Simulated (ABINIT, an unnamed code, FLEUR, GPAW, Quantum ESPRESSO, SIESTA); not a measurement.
**One structure in several programs: Ti (P1, 3 atoms in the cell)**

Self-consistent single point.

```xyz
3
Lattice="4.5674 0.0000 0.0000 -2.2837 3.9555 0.0000 0.0000 0.0000 2.8262" Properties=species:S:1:pos:R:3 pbc="T T T"
Ti    -0.0111     0.0333     0.0753
Ti    -0.0279     2.5777     1.3970
Ti     2.3227     1.3445     1.3539
```

Shared settings, as the unnamed code writes them: kpoints.mp_grid.grid = 3 3 4; scf.occupations.method = fermi_dirac; scf.occupations.width = 0.01 Ry. Potentials and cutoffs stand in the table.

```
code                                                                                                                                      model  pressure (GPa)  largest force (eV/Å)           cutoff
----------------  -----------------------------------------------------------------------------------------------------------------------------  --------------  --------------------  ---------------
SIESTA            GGA PBEsol, numerical atomic orbitals TZP, PseudoDojo PBEsol standard norm-conserving potentials (rewritten from UPF to PSML)           -4.95                 0.640      grid 350 Ry
FLEUR                                                                           PBEsol, all-electron FLAPW (FLEUR), scalar-relativistic valence               –                 0.624  Kmax 3.5 1/bohr
ABINIT                                                           PBEsol, norm-conserving pseudopotentials (PseudoDojo nc-sr-04 PBEsol standard)           -3.55                 0.635          1143 eV
Quantum ESPRESSO                                                                           PBEsol, GBRV 1.5 ultrasoft (PBESOL) pseudopotentials           -3.60                 0.633            50 Ry
unnamed                                                                                                 PBEsol, default PAW files made with PBE           -3.60                 0.633          default
GPAW                                                                                      PBEsol, GPAW PAW datasets PBEsol (made by gpaw-setup)           -3.32                 0.635           850 eV
```

Size of the force on each atom (eV/Å): Sizes of forces hide their directions.

```json
[
 {"code": "SIESTA", "Ti1": "0.640", "Ti2": "0.553", "Ti3": "0.510"},
 {"code": "FLEUR", "Ti1": "0.624", "Ti2": "0.522", "Ti3": "0.486"},
 {"code": "ABINIT", "Ti1": "0.635", "Ti2": "0.509", "Ti3": "0.477"},
 {"code": "Quantum ESPRESSO", "Ti1": "0.633", "Ti2": "0.508", "Ti3": "0.476"},
 {"code": "unnamed code", "Ti1": "0.633", "Ti2": "0.507", "Ti3": "0.475"},
 {"code": "GPAW", "Ti1": "0.635", "Ti2": "0.520", "Ti3": "0.484"}
]
```

A dash marks a value that a program does not give, or that is left out as unsure.

On the unnamed code's run: spin polarisation is off.

The spread over the programs that give each value: pressure within 1.63 GPa; largest force within 0.016 eV/Å.

SIESTA uses small atom-centred bases, whose incompleteness enters pressures, forces and empty levels differently from a plane-wave cutoff. FLEUR treats all electrons, but the usual bases taken here (sphere radii, linearisation, local orbitals, empty states) were not tested for convergence, so the values are no reference for the others. The unnamed code's pressure is given at a fixed set of plane waves, as the other plane-wave codes print theirs. In the pressure, SIESTA (by 1.37) lies more than 1 GPa from the median of the plane-wave programs.

On the base mesh (5 5 7) the same programs gave: the unnamed code pressure -2.96 GPa; Quantum ESPRESSO pressure -2.97 GPa; ABINIT pressure -2.91 GPa; GPAW pressure -2.68 GPa; SIESTA pressure -4.31 GPa.

The values differ from the base mesh's, so the mesh still matters here: the table compares the programs at equal settings.

The starting cell comes from a database of computed structures (which also holds hypothetical and non-ambient phases and stackings), without a prior relaxation at this level. Its atoms were displaced at random from the sites of space group no. 191.

Left out of this page: CP2K (on another mesh); Elk (not drawn, or without a comparable value).

Keys are those of the unnamed code.
